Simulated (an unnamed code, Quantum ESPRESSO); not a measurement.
An unnamed-code input for a self-consistent single point of CdSiP2 (I-42d, 8 atoms in the cell) (DFT, PBE, plane waves, default PAW files):

Unnamed-code input:
```yaml
crystal:
  lattice:
    - [-2.72093200, 2.72093200, 5.36212300]
    - [2.72093200, -2.72093200, 5.36212300]
    - [2.72093200, 2.72093200, -5.36212300]
  atoms:
    - { symbol: Cd, position: [0.75000000, 0.25000000, 0.50000000] }
    - { symbol: Cd, position: [0.00000000, 0.00000000, 0.00000000] }
    - { symbol: Si, position: [0.25000000, 0.75000000, 0.50000000] }
    - { symbol: Si, position: [0.50000000, 0.50000000, 0.00000000] }
    - { symbol: P, position: [0.13240000, 0.12500000, 0.50740000] }
    - { symbol: P, position: [0.61760000, 0.62500000, 0.49260000] }
    - { symbol: P, position: [0.37500000, 0.86760000, 0.99260000] }
    - { symbol: P, position: [0.87500000, 0.38240000, 0.00740000] }
basis:
  ecutwfc: 30.9 Ry
kpoints:
  mp_grid:
    grid: [6, 6, 6]
hamiltonian:
  xc: pbe
  pseudopotentials:
    kind: paw
scf:
  occupations:
    method: gaussian
    width: 0.02 Ry
output:
  forces: true
  eigenvalues: true
  stress: true
```

Task: Write the same calculation as an input for Quantum ESPRESSO.

Result: One input that does it (others would too):

```fortran
&CONTROL
   calculation = 'scf',
   prefix = 'pwscf',
   outdir = './work',
   pseudo_dir = './',
   tprnfor = .true.,
   tstress = .true.,
/
&SYSTEM
   ibrav = 0,
   nat = 8,
   ntyp = 3,
   ecutwfc = 40,
   ecutrho = 200,
   occupations = 'smearing',
   smearing = 'gauss',
   degauss = 0.019992,
/
&ELECTRONS
   conv_thr = 1e-10,
   mixing_beta = 0.7,
/
ATOMIC_SPECIES
Cd   112.4140  cd_pbe_v1.uspp.F.UPF
Si    28.0850  si_pbe_v1.uspp.F.UPF
P     30.9738  p_pbe_v1.5.uspp.F.UPF
CELL_PARAMETERS {angstrom}
  -2.7209320000     2.7209320000     5.3621230000
   2.7209320000    -2.7209320000     5.3621230000
   2.7209320000     2.7209320000    -5.3621230000
ATOMIC_POSITIONS {crystal}
Cd    0.7500000000    0.2500000000    0.5000000000
Cd    0.0000000000    0.0000000000    0.0000000000
Si    0.2500000000    0.7500000000    0.5000000000
Si    0.5000000000    0.5000000000    0.0000000000
P     0.1324000000    0.1250000000    0.5074000000
P     0.6176000000    0.6250000000    0.4926000000
P     0.3750000000    0.8676000000    0.9926000000
P     0.8750000000    0.3824000000    0.0074000000
K_POINTS {automatic}
6 6 6  0 0 0
```

Basis settings and potentials, where a program has them, do not carry over. This input uses DFT, PBE, plane waves, GBRV 1.5 ultrasoft (PBE) pseudopotentials. The smearing width is the same in both: the unnamed-code input's 0.02 Ry is 0.019992 Ry rounded to four decimals.

The starting cell was generated: these elements placed on a structure prototype, without a prior relaxation; it need not be a known phase or ordering of this composition.
